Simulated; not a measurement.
## What S on a Se site, symmetric start does to Se

The reference is a 12-atom supercell of Se (space group P3_121, No. 152; a = 4.039 Å, c = 5.120 Å; made of chains) at its relaxed geometry.

The change: one Se atom is replaced by S, atoms relaxed at fixed cell.

Calculations: PBEsol, PAW, 420 eV (no SOC), earlier PAW set. Settings: 6×6×6 k-points, 0.01 eV Fermi–Dirac smearing.

```json
[
 {"quantity": "pressure", "base": "0.0 GPa", "changed": "-0.4 GPa", "shift": "-0.4 GPa"},
 {"quantity": "largest displacement of a host atom from its site in the perfect cell", "base": "–", "changed": "0.06 Å", "shift": "–"},
 {"quantity": "shift of the substituted atom off its lattice site", "base": "–", "changed": "0.16 Å", "shift": "–"}
]
```

The cell is small, so the values are those of an ordered compound at a high defect concentration; dilute-limit values will differ. The defect started on the symmetric site and kept its symmetry, so it may sit on a saddle. The starting moment on S died away, as expected where S replaces isovalent Se in a closed-shell, non-magnetic host. No dispersion term is included in the PBEsol runs. The defect cell is spin-polarised and ends with 0.0 μB.
